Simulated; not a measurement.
**A computed series for ZnSe: thickness series**

Base system: ZnSe in the zinc blende structure (space group F-43m, No. 216).

```
ZnSe
1.0
    0.00000     2.86651     2.86651
    2.86651     0.00000     2.86651
    2.86651     2.86651     0.00000
Se Zn
1 1
Direct
  0.75000   0.75000   0.75000
  0.00000   0.00000   0.00000
```

Cartesian axes are those of the cell as printed.

Free-standing slabs (2 atom(s) a layer) normal to [110] with 15 Å of vacuum; in-plane cell held at bulk.

All numbers come from PBE (PAW, without spin-orbit coupling), earlier PAW set.

Notes on the quantities. excess energy per area of both faces: slab less bulk energy over the cell's area: twice a surface energy.

```csv
variant,gap character,band gap,excess energy per area of both faces,shortest interatomic distance
base,–,1.15 eV,–,4.691 bohr
1 layer,"indirect, U → Γ",1.91 eV,–,4.267 bohr
2 layers,direct at Γ,?,?,?
3 layers,direct at Γ,1.91 eV,0.68 J/m²,4.558 bohr
4 layers,direct at Γ,1.85 eV,0.61 J/m²,4.568 bohr
5 layers,direct at Γ,1.72 eV,0.63 J/m²,4.556 bohr
6 layers,direct at Γ,1.64 eV,0.62 J/m²,4.561 bohr
7 layers,direct at Γ,1.58 eV,0.63 J/m²,4.559 bohr
```

**Question.** Complete the table.

**Answer.** 
- 2 layers, band gap: 2.40 eV
- 2 layers, excess energy per area of both faces: 0.47 J/m²
- 2 layers, shortest interatomic distance: 4.526 bohr

Slab and bulk use different k-meshes, which limits the precision of the excess energy. Whether these cells are dynamically stable was not tested. Labels are those of the standard path for the cell's own space group.
